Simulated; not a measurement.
TiS2, pressure series

The reference is TiS₂ in the CdI2 type structure (space group P-3m1, No. 164; a = 3.410 Å, c = 5.741 Å; layered, stacked along the Cartesian z axis).

Cell and atoms are relaxed at each pressure.

Calculations: r2SCAN+rVV10 (PAW; 500 eV plane waves; no spin-orbit coupling).

Question: Only one of these keeps a band gap. Which?
(A) pressure −1 GPa
(B) pressure 60 GPa
(C) pressure 18 GPa
(D) pressure 9 GPa
(E) pressure 4.2 GPa

Answer: A, pressure −1 GPa. Computed: pressure 4.2 GPa: zero; pressure 18 GPa: zero; pressure 60 GPa: zero; pressure 9 GPa: zero; pressure −1 GPa: 0.19 eV

Load acts through the strain it causes; cell and atoms are relaxed under it. Stability against distortions was not tested. No other phases were tried under pressure. The final runs are not spin-polarised. The zero or small gap of TiS2 can change with the level of theory.
